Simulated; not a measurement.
Consider Mg2Ge in the anti-fluorite structure (space group Fm-3m, No. 225).

```
Mg2Ge
1.0
    0.00000     3.14325     3.14325
    3.14325     0.00000     3.14325
    3.14325     3.14325     0.00000
Mg Ge
2 1
Direct
  0.25000   0.25000   0.25000
  0.75000   0.75000   0.75000
  0.00000   0.00000   0.00000
```

Cartesian axes are those of the cell as printed.

Calculations: LDA, no SOC.

Now apply this change: an isotropic linear strain of −1.00 %; the atoms relax in the strained cell.

**Question.** Predict the stress tensor and what it implies for the stiffness.

**Answer.** Stress of the strained cell less that of the base (GPa, compression positive):
```
   1.80    0.00    0.00
   0.00    1.80    0.00
   0.00    0.00    1.80
```

Then B = −ΔP/(ΔV/V₀) with ΔV/V₀ = -0.0297 gives secant stiffness values (nonlinear terms included at this strain): B ≈ 61 GPa.

No phonon test of stability was made.
